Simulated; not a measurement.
# Carrier properties of AlN under load (space group Imm2)

```yaml
crystal:
  lattice:
    - [-0.03716, 2.14109, 2.23798]
    - [2.14109, -0.03716, 2.23798]
    - [2.10394, 2.10394, 0.00000]
  atoms:
    - { symbol: Al, position: [0.99758, 0.99758, 0.00242] }
    - { symbol: N, position: [0.25242, 0.25242, 0.24758] }
```

The numbers are results of r2SCAN with spin-orbit coupling, rigid bands (plane waves, PAW), not measurements. Condition of this run: uniaxial stress along [110] of 13.5 GPa (compression positive) (the target of the relaxation). Cell: cell and atoms relaxed with PBEsol, then loaded as said.

```yaml
band_gap: 3.63 eV
electron conductivity mass (300 K, dilute): 0.40 (x), 0.40 (y), 0.35 (z) mₑ
hole conductivity mass (300 K, dilute): 0.76 (x), 0.76 (y), 2.0 (z) mₑ
effective density of states N_c (300 K): 1.2e19 cm⁻³
effective density of states N_v (300 K): 1.4e20 cm⁻³
density_of_states_mass_electrons: 0.62 mₑ
density_of_states_mass_holes: 3.2 mₑ
Seebeck coefficient, n-type 1e19 cm⁻³, 300 K: -237 μV/K
best n-type power factor at 300 K for τ = 10 fs (best of x, y and z; densities from 1e16 to 1e21 cm⁻³ tried, whether or not they can be reached): 5.6 μW/(cm·K²) at 3e19 cm⁻³
Seebeck coefficient, p-type 1e19 cm⁻³, 300 K: 432 μV/K
best p-type power factor at 300 K for τ = 10 fs (best of x, y and z, not the load axis; densities from 1e16 to 1e21 cm⁻³ tried, whether or not they can be reached): 26 μW/(cm·K²) at 3e20 cm⁻³
```

The axes x, y and z are the cubic axes of the unloaded zinc-blende crystal. The holes' conductivity tensor has an xy term nearly as large as its xx and yy terms: holes are much lighter along the load axis [110] than along [1-10], which the equal x and y masses don't show.

Rigid bands; masses and Seebeck coefficients take one relaxation time τ for all states and one kind of carrier; polarons and phonon drag are left out. Geometry: cell and atoms relaxed with PBEsol.

AlN under load (space group Imm2) is not the form stable at room temperature and pressure; it is a metastable, high-pressure, high- or low-temperature or hypothetical form.
